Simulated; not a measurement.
## CdGa2Te4: response to strain

Start from CdGa₂Te₄ (space group I-4, No. 82).

```
CdGa2Te4
1.0
   -3.05243     3.05243     5.89397
    3.05243    -3.05243     5.89397
    3.05243     3.05243    -5.89397
Cd Ga Te
1 2 4
Direct
  0.00000   0.00000   0.00000
  0.75000   0.25000   0.50000
  0.50000   0.50000   0.00000
  0.38648   0.41911   0.52605
  0.58089   0.10694   0.96737
  0.89306   0.86043   0.47395
  0.13957   0.61352   0.03263
```

Cartesian axes are those of the cell as printed.

Strains are applied to the cell and any free atomic positions relax; under biaxial strain the out-of-plane vector relaxes too.

Method: PBEsol, PAW, cutoff 420 eV, without spin-orbit coupling.

```csv
"biaxial strain, plane normal [001], relaxed out of plane (%)",out-of-plane strain (%)
-3,3.11
-2.25,?
-1.5,1.59
-0.75,0.81
0,0.00
```

Fit ε⊥ = −νε + γε² (strains in %) to the rows shown and predict the withheld row.

Least squares on the printed values gives ν = 1.09 (the biaxial Poisson response) and γ = -0.017 (largest residual 0.00 %); this predicts 2.36 %, and the run gives 2.36 %, in agreement.

Whether these cells are dynamically stable was not tested.
